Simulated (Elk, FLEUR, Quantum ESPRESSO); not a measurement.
## One structure in several programs: HoIn3 (Pm-3m, 4 atoms in the cell)

Self-consistent single point.

```xyz
4
Lattice="4.6023 0.0000 0.0000 0.0000 4.6023 0.0000 0.0000 0.0000 4.6023" Properties=species:S:1:pos:R:3 pbc="T T T"
Ho     0.0000     0.0000     0.0000
In     2.3011     0.0000     2.3011
In     0.0000     2.3011     2.3011
In     2.3011     2.3011     0.0000
```
Moments meant for the start (each program seeds them in its own way; μB, in the order of the atoms Ho In In In): 4.0 0.0 0.0 0.0.

All programs got the same cell, k-point mesh and kind of occupations, and all started spin-polarised, FLEUR from 3.0 μB on Ho (in Elk's words: spinpol = true; swidth = 0.00367493 Ha); potentials, basis and cutoffs are each program's usual ones.

```tsv
code	model	size of the net moment (μB/atom)	cutoff
Elk	PBEsol, all-electron FP-LAPW, Elk's shipped species files, default APW+lo basis	0.87	default
FLEUR	PBEsol, all-electron FLAPW (FLEUR), scalar-relativistic valence	0.86	Kmax 3.8 1/bohr
Quantum ESPRESSO	PBEsol, SSSP 1.1.2 efficiency (PBE) pseudopotentials	0.89	55 Ry
```

The spread over the programs that give each value: size of the net moment within 0.03 μB/atom.

The starting cell comes from a database of computed structures (which also holds hypothetical and non-ambient phases and stackings), without a prior relaxation at this level. On Elk's run: Spin-orbit coupling is off. With one magnetic atom in the cell only a parallel order is possible. With U or open f shells several self-consistent states can exist. The f electrons are in the valence without U or exact exchange, which can misplace them near the Fermi level. Spin-orbit terms, which matter for f shells, are left out. Values depend on the basis (sphere radii, cutoffs, local orbitals), which need not be converged.

Q: Why do the programs differ, and what cannot be compared?

A: Differences of this kind can come from the potentials, where these differ, and from what each basis and cutoff leave unconverged. The zero of total energies and Fermi levels follows the potentials and each program's conventions, so they are not compared here. Elk and FLEUR treat all electrons, but the usual bases taken here (sphere radii, linearisation, local orbitals, empty states) were not tested for convergence, so the values are no reference for the others. Site moments depend on each program's spheres or projections; the total moment of the cell does not.

Left out of this page: unnamed code (with a known weakness of the program).
